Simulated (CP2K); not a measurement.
Worked example: self-consistent single point of MnI₂ (P-3m1, 3 atoms in the cell) in CP2K.

Method: PBEsol, GPW, DZVP-MOLOPT-SR-GTH basis, GTH-PBE potentials (GTH_POTENTIALS) (CP2K).

The change in words: lattice scaled by 0.98. Reference geometry:
```
CELL_PARAMETERS angstrom
      4.16858     0.00000     0.00000
     -2.08429     3.61010     0.00000
      0.00000     0.00000     7.14620
ATOMIC_POSITIONS crystal
  Mn 0.00000 0.00000 0.00000
  I  0.33333 0.66667 0.23089
  I  0.66667 0.33333 0.76911
```
Moments meant for the start (each program seeds them in its own way; μB, in the order of the atoms Mn I I): 4.0 0.0 0.0.

Reference input (self-consistent single point, DFT PBEsol, GPW, DZVP-MOLOPT-SR-GTH basis, GTH-PBE potentials (GTH_POTENTIALS)): UKS = T; CUTOFF = 600 Ry; REL_CUTOFF = 40 Ry; SMEAR/METHOD = FERMI_DIRAC; ELECTRONIC_TEMPERATURE = 580.23 K; KPOINTS/SCHEME = MONKHORST-PACK 5 5 3; XC_FUNCTIONAL = PBE:PBESOL; Mn/BASIS_SET = DZVP-MOLOPT-SR-GTH; Mn/POTENTIAL = GTH-PBE-q15; I/BASIS_SET = DZVP-MOLOPT-SR-GTH; I/POTENTIAL = GTH-PBE-q7; MULTIPLICITY = 6. This run's input differs from it in these lines:

```diff
@@ -68,4 +68,4 @@
     &CELL
-      ABC 4.16858000 4.16857985 7.14620000
-      ALPHA_BETA_GAMMA 90.00000000 90.00000000 120.00000122
+      ABC 4.08520800 4.08520808 7.00327600
+      ALPHA_BETA_GAMMA 90.00000000 90.00000000 119.99999935
       PERIODIC XYZ
```

Output, abridged:

```
 SCF WAVEFUNCTION OPTIMIZATION

  Step     Update method      Time    Convergence         Total energy    Change
     1 NoMix/Diag. 0.20E+00      -     0.88395893      -126.9434511621 -1.27E+02
     2 Broy./Diag. 0.20E+00      -     0.00666744      -127.3167289222 -3.73E-01
     3 Broy./Diag. 0.20E+00      -     0.02911561      -127.0147579016  3.02E-01
     4 Broy./Diag. 0.20E+00      -     0.01096283      -126.7047787934  3.10E-01
     5 Broy./Diag. 0.20E+00      -     0.00672006      -126.9691708888 -2.64E-01
     6 Broy./Diag. 0.20E+00      -     0.00163732      -126.9532796649  1.59E-02
   [... 16 lines left out ...]
    23 Broy./Diag. 0.20E+00      -     0.00000512      -126.8949445271 -1.22E-04
    24 Broy./Diag. 0.20E+00      -     0.00000143      -126.8950982094 -1.54E-04
    25 Broy./Diag. 0.20E+00      -     0.00000274      -126.8950470297  5.12E-05
    26 Broy./Diag. 0.20E+00      -     0.00000067      -126.8949684283  7.86E-05
  *** SCF run converged in    26 steps ***

  Overlap energy of the core charge distribution:               0.00000000000007
  Self energy of the core charge distribution:               -223.26063828405225
  Core Hamiltonian energy:                                     58.10041662563443
  Hartree energy:                                              54.27675993455373
  Exchange-correlation energy:                                -16.01150666376047
  Electronic entropic energy:                                  -0.00000004069352
  Fermi energy:                                                 0.15413760591563

  Total energy:                                              -126.89496842831507
  Total energy (extrapolated to T->0):                       -126.89496840796831

   [... lines left out ...]

 STRESS| Analytical stress tensor [bar]
 STRESS|                        x                   y                   z
 STRESS|      x        6.52989799811E+03   8.41090780221E-01   2.32104462141E-01
 STRESS|      y        8.41090780221E-01   6.53085950186E+03  -1.35281674941E-01
 STRESS|      z        2.32104462141E-01  -1.35281674941E-01   7.69261003870E+03
 STRESS| 1/3 Trace                                             6.91778917956E+03
```

The run converged in 26 iterations. Against the reference run the free energy drops by 4.8 meV/atom, the pressure goes from -1.31 to 0.69 GPa, the largest force goes from 0.140 to 0.217 eV/Å, the gap on the mesh goes from 1.423 to 1.202 eV and the size of the net moment stays at 1.67 μB/atom.

The starting cell comes from a database of computed structures (which also holds hypothetical and non-ambient phases and stackings), without a prior relaxation at this level. For this run, on top of that: lattice scaled by 0.98. Spin-orbit coupling is off. With one magnetic atom in the cell only a parallel order is possible. Values carry the incompleteness of an atom-centred basis. The potentials were made for another functional than the one used.

Cost on one core of a shared machine: roughly 50 s.
